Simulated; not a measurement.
GaCuSe2, pressure series

The parent structure is GaCuSe₂ in the chalcopyrite structure (space group I-42d, No. 122; a = 5.6719 Å, c = 11.2625 Å).

Cell and atoms are relaxed at each pressure.

Levels (PAW): PBE (420 eV, scalar-relativistic without spin-orbit coupling); r2SCAN (500 eV, no spin-orbit coupling).

The base cell above is that of PBE; each level relaxes its own structures.

| case | band gap, PBE | band gap, r2SCAN |
|---|---|---|
| pressure 1.8 GPa | 0.10 eV | 0.68 eV |
| pressure 4.2 GPa | 0.24 eV | 0.82 eV |
| pressure 9 GPa | 0.48 eV | 1.06 eV |
| pressure 18 GPa | 0.85 eV | 1.45 eV |
| pressure 30 GPa | 1.24 eV | 1.67 eV |

PBE lies below r2SCAN in every row, by 0.43 eV to 0.60 eV. They put the cases in the same order.

Load acts through the strain it causes; cell and atoms are relaxed under it. No phonon test of stability was made. No other phases were tried under pressure. The final runs are not spin-polarised. The zero or small gap of GaCuSe2 can change with the level of theory.
